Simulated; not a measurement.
rock salt KBr, (110) cell, strained to SrTe (held in plane at the lattice of SrTe): strain +0.26 and +0.26 % in plane, -0.25 % along the normal after relaxing.

```
CELL_PARAMETERS angstrom
      4.75176     0.00000     0.00000
      0.00000     6.72000     0.00000
      0.00000     0.00000     4.72772
ATOMIC_POSITIONS crystal
  K  0.00000 0.00000 0.00000
  Br 0.00000 0.50000 0.00000
  K  0.50000 0.50000 0.50000
  Br 0.50000 0.00000 0.50000
```

Values marked by level come from PBE (plane waves to 420 eV, PAW); r2SCAN (plane waves to 500 eV, PAW); PBE with spin-orbit coupling (plane waves to 420 eV, PAW); HSE06 (plane waves to 420 eV, PAW). Geometries and values that name no level are of the first. Values not marked SOC have no spin–orbit coupling; PBE gaps are too small against experiment. Its k-point mesh 7×5×7, Fermi–Dirac width 0.01 eV. HSE06 ran on meshes of its own (4×3×4); its edges and gaps are taken over the mesh and over extra points off it, mostly where PBE has its edges.

All levels ran on one geometry.

```
level     mesh  gap (eV)  valence edge over the mean potential (eV)  conduction edge (eV)
-------  -----  --------  -----------------------------------------  --------------------
PBE      7×5×7      4.30                                      -1.01                  3.29
r2SCAN   7×5×7      4.94                                      -1.41                  3.52
HSE06    4×3×4      5.46                                      -1.88                  3.58
PBE+SOC  7×5×7      4.14                                      -0.86                  3.29
```
